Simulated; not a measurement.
We look at the energy of the free Mo(110) sheet (cell A) over Mo (bcc, Im-3m). Reaction: 2 Mo (bcc) → cell A. Negative: the products are lower in energy. The value is per atom of the right-hand side.

Cell A: a sheet of composition Mo2 laid out as a (110) plane of Mo (bcc, Im-3m), 2 atoms, oblique cell of 3.16 × 2.74 Å (7.1 Å²), symmetry Cmme, 2.0 Å thick under 16 Å of vacuum, in-plane vectors held at the crystal's; planes from bottom to top: Mo × 2; all atoms within 0.5 Å of the crystal's sites, so no reconstruction; a model cell; spin state with PBE: run without spin, k-point mesh 18×21×1.
```
CELL_PARAMETERS angstrom
      3.16112     0.00000     0.00000
      1.58056     2.23525     0.00000
      0.00000     0.00000    18.23525
ATOMIC_POSITIONS crystal
  Mo 0.50000 0.00000 0.44484
  Mo 0.00000 0.00000 0.55516
```

Reference: Mo (bcc, Im-3m), 1 atom in the cell, a perfect crystal on lattice vectors that match the other cells'; spin state with PBE: run without spin, k-point mesh 18×21×20 on the run's own vectors.

Plane-wave PAW calculations with the program, its PAW set soft_1, cutoff 420 eV, 500 eV for r2SCAN. The structures are at rest with PBE, within the held lattices; other levels are single points on them. Neutral cells; Fermi-Dirac smearing of at most 0.10 eV in the solids, energies taken to zero width. The lattices are those relaxed with PBE or held as stated, so at other levels the solids can be strained, which adds to the spread. A dispersion term (D3(BJ), or D4 for r2SCAN) was computed beside these levels and is taken off wherever the name lacks it. Nuclei at rest; no vibrational terms. Cell A has symmetry Cmme and got no random move, so less symmetric positions, which may lie lower, weren't tried.

Problem. What value does PBE give?

Solution. 1191 meV/atom, for 2 Mo (bcc) → cell A.

Problem. How does the value move with the functional?

Solution. 
```tsv
Functional	value (meV/atom)	less PBE
r2SCAN	1279	88
```

The levels span 88 meV/atom, from PBE (1191) to r2SCAN (1279).
